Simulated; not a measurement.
A geometry from early in the relaxation of a constructed model of the (110) surface of bcc Nb, a cell of two sites (a+b, b-a) surface alloy, Sn on one Nb site of the top plane (bottom of the slab: a bare face, its two planes held).

```xyz
12
Lattice="1.9115 2.7033 0.0000 -3.8231 2.7033 0.0000 0.0000 0.0000 28.0000" Properties=species:S:1:pos:R:3 pbc="T T T"
Nb     0.9558     1.3517     8.1846
Nb    -1.9116     1.3517     8.1846
Nb     0.0000     0.0000    10.5258
Nb    -0.9558     2.7033    10.5258
Nb     0.9558     1.3517    12.8721
Nb    -1.9116     1.3517    12.8643
Nb     0.0000     0.0000    15.1589
Nb    -0.9558     2.7033    15.2625
Nb     0.9558     1.3517    17.3543
Nb    -1.9116     1.3517    17.6298
Sn     0.0000     0.0000    19.9748
Nb    -0.9558     2.7033    19.7601
```

Slab: 12 atoms, 11.6 Å thick at the start; k 11x8x1, smearing 0.1 eV, dipole-corrected; one frame; symmetry of the start imposed; no spin, no spin-orbit, no U.

Question: Which of the free atoms feel forces over three tenths of the largest with PBE, and what are they? Held atoms (counted from 1): 1, 2, 3, 4.

Answer: 

```json
[
 {"atom": "Nb9", "Fx (eV/Å)": "0.00", "Fy": "0.00", "Fz": "0.65"},
 {"atom": "Nb10", "Fx (eV/Å)": "0.00", "Fy": "0.00", "Fz": "-0.46"}
]
```
